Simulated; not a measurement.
In a bare MgO wire along [100], square section, 50 atoms a period, the lowest empty band has its minimum at Γ and lies 0.016 eV higher 0.0480 Å⁻¹ away along the axis.

Computed with PBE (plane waves to 420 eV, PAW). Mesh 1×1×8. No spin polarisation. Isolated but for its images some 11 Å away. An idealised model, cut from the bulk lattice. Symmetry and one short period hold its shape; lower forms weren't sought.

Task: Estimate the electron mass along the axis.

Result: For a parabola ΔE = ħ²Δk²/2m, and ħ²/2mₑ = 3.810 eV Å². So m/mₑ = 3.810 × 0.0480²/0.016 = 0.55. The curvature over a step a third as long gives 0.56; the band is close to a parabola here.
